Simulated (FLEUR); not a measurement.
A self-consistent single point of PbF₄ (I4/mmm, 5 atoms in the cell) with FLEUR.

Method: PBEsol, all-electron FLAPW (FLEUR), scalar-relativistic valence.

The change in words: lattice scaled by 0.98. Reference geometry:
```yaml
crystal:
  lattice:
    - [-2.17509, 2.17509, 3.98494]
    - [2.17509, -2.17509, 3.98494]
    - [2.17509, 2.17509, -3.98494]
  atoms:
    - { symbol: Pb, position: [0.00000, 0.00000, 0.00000] }
    - { symbol: F, position: [0.74815, 0.74815, 0.00000] }
    - { symbol: F, position: [0.25185, 0.25185, 0.00000] }
    - { symbol: F, position: [0.50000, 0.00000, 0.50000] }
    - { symbol: F, position: [0.00000, 0.50000, 0.50000] }
```

Reference input (self-consistent single point, DFT, PBEsol, all-electron FLAPW (FLEUR), scalar-relativistic valence): Kmax = 4.8 1/bohr; GmaxXC = 19.2 1/bohr; xcFunctional = PBEs; jspins = 1; l_soc = F; mode = hist; fermiSmearingEnergy = 0.0001 Htr; mesh (inpgen div1-3) = 6 6 6; inpgen gamma flag = true; Gmax = 19.2 1/bohr; numbands = 0; maxIterBroyd = 40. This run's input differs from it in these lines:

```diff
@@ -3,5 +3,5 @@
 &input film=f /
--2.1750870000 2.1750870000 3.9849360000
-2.1750870000 -2.1750870000 3.9849360000
-2.1750870000 2.1750870000 -3.9849360000
+-2.1315850000 2.1315850000 3.9052370000
+2.1315850000 -2.1315850000 3.9052370000
+2.1315850000 2.1315850000 -3.9052370000
 1.8897261246
@@ -47,5 +47,5 @@
          <bravaisMatrix>
-            <row-1>   -4.1103187271778401     4.1103187271778401     7.5304376640590247</row-1>
-            <row-2>    4.1103187271778401    -4.1103187271778401     7.5304376640590247</row-2>
-            <row-3>    4.1103187271778401     4.1103187271778401    -7.5304376640590247</row-3>
+            <row-1>   -4.0281118613054900     4.0281118613054900     7.3798283816545300</row-1>
+            <row-2>    4.0281118613054900    -4.0281118613054900     7.3798283816545300</row-2>
+            <row-3>    4.0281118613054900     4.0281118613054900    -7.3798283816545300</row-3>
          </bravaisMatrix>
```

Log, with long lists cut:

```
 Iteration:     1   Distance:      15.94822594 me/bohr^3
 Iteration:     2   Distance:      14.22524534 me/bohr^3
 Iteration:     3   Distance:       8.70714799 me/bohr^3
 Iteration:     4   Distance:       5.63243238 me/bohr^3
 Iteration:     5   Distance:       3.10498326 me/bohr^3
   [... 9 lines left out ...]
 Iteration:    15   Distance:       0.00015610 me/bohr^3
 Iteration:    16   Distance:       0.00005437 me/bohr^3
 Iteration:    17   Distance:       0.00002763 me/bohr^3
 Iteration:    18   Distance:       0.00000472 me/bohr^3
 Reset of history
 Run finished successfully
 Stop message:
   Structural relaxation: new displacements generated

[file out, last iteration]
             iter=     19
[...]
          total density-effective poten   -3.7903513122E+04
          total charge density-energy d   -4.2501208591E+02
 Updated energy parameters for spin:           1
[...]
 fermi energy and band-weighting factors:
    0.853220

[...]
FERMIE:
          first approx. to ef    (T=0)  :   0.028840 htr   (energy of the highest occ. eigenvalue)
          number of occ. states  (T=0)  :        630
          first approx. to seigv (T=0)  : -11.324095 htr
          sum of weights of occ. states :  21.000000
          sum of semicore charge        :   0.000000 e
FERHIS:  Fermi-Energy by histogram:
          bandgap                     :   0.079035 htr
   [... lines left out ...]
          charge neutrality (T=0)     :   0.000000    (zero if the highest occ. eigenvalue is "entirely" occupied)
 Direct bandgap for spin            1 :    8.6383097449192786E-002  Htr
 ---->    free energy=                    -21321.3673625438 htr
   [... lines left out ...]
 TOTAL FORCE FOR ATOM TYPE=  1  X=  0.000   Y=  0.000   Z=  0.000
                       FX_TOT= 0.000000 FY_TOT= 0.000000 FZ_TOT= 0.000000
 TOTAL FORCE FOR ATOM TYPE=  2  X=  0.000   Y=  0.000   Z= -3.717
                       FX_TOT= 0.000000 FY_TOT= 0.000000 FZ_TOT=-0.001014
 TOTAL FORCE FOR ATOM TYPE=  3  X=  0.000   Y=  4.028   Z=  0.000
                       FX_TOT= 0.000000 FY_TOT= 0.000000 FZ_TOT= 0.000000
```

The run converged in 18 iterations. FLEUR gives forces in its relaxation mode, with a further iteration, so its stop message speaks of a relaxation. Against the reference run the free energy rises by 3.9 meV/atom, the largest force goes from 0.716 to 0.052 eV/Å and the gap on the mesh goes from 1.795 to 2.151 eV.

The starting cell comes from a database of computed structures (which also holds hypothetical and non-ambient phases and stackings), without a prior relaxation at this level. Its lattice was rescaled by a random factor within 2.5 % of one. For this run, on top of that: lattice scaled by 0.98. Spin-orbit coupling is off. Values depend on the basis (sphere radii, cutoffs, local orbitals), which need not be converged.

Cost on one core of a shared machine: roughly 4 min.
